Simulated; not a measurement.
For YSi (model structure, started from the WC type, P-6m2, No. 187, 2 atoms in the cell), PBEsol (PAW) gives:

```
Property               Value
-------------------  -------
lattice parameter a  3.570 Å
lattice parameter c  4.175 Å
```

Task: What does r²SCAN (plane waves, PAW) give for the same quantities?

Result: 
- lattice constant a: 3.749 Å (increases by 5.0 %)
- lattice parameter c: 4.059 Å (falls by 2.8 %)

Changes are worked out from the printed values. They are unusually large for a change from PBEsol to r²SCAN, and a and c move in opposite directions: the two relaxations may have ended in different minima of the cell shape, so the shift shouldn't be read as the functionals' usual difference in bond lengths.

Unless a cell is named, each level is at its own relaxed cell (PBEsol 23.04, r²SCAN 24.71 Å³/atom).

The crystal itself was run without spin with PBEsol, r²SCAN; a magnetic state was not tried in these runs.

The program's density-functional and Hartree–Fock values are scalar-relativistic unless marked +SOC, with PAW data made under PBE.

A model structure was made by putting elements into a prototype or built by hand; it is no filed structure, need not be a known phase, and can be a saddle point held by its symmetry.
